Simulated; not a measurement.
System: Sb₂Se₃ (model structure, from the A-La2O3 type, P-3m1, No. 164). Method: PBE+SOC (plane waves, PAW).

Numerical settings: plane-wave cutoff 520 eV, 18×18×6 k mesh (along the axes of the cell as run), Fermi–Dirac smearing 0.05 eV, PAW data made under PBE.

Cell (relaxed with PBEsol):

Sb2Se3 is modelled in the trigonal space group P-3m1 (No. 164), Pearson symbol hP5. Conventional cell: a = 4.0034 Å, b = 4.0034 Å, c = 9.7831 Å, α = 90.00°, β = 90.00°, γ = 120.00°. Sb on 2d is surrounded by 3 Se at 2.786 Å and 3 Se at 2.969 Å (octahedral). Se1 on 1a is coordinated by 6 Sb at 2.969 Å (octahedral). Se2 on 2d is coordinated by 3 Sb at 2.786 Å (trigonal pyramidal). (Neighbours: up to the widest gap in distance over summed covalent radii, below 1.35, at either atom.)

Task: What does this level give for the band gap?

Result: 
band gap: 0.05 eV (under three smearing widths, so not firm)

Note: the cell keeps the symmetry of its start, so it can be a saddle point; cell and atoms aren't relaxed at this level (largest force 0.16 eV/Å, pressure 2.9 GPa).

Static lattice: no zero-point or thermal effects.

Computing time: around 13 core-minutes (rough).

A model structure was made by putting elements into a prototype or built by hand; it is no filed structure, need not be a known phase, and can be a saddle point held by its symmetry.
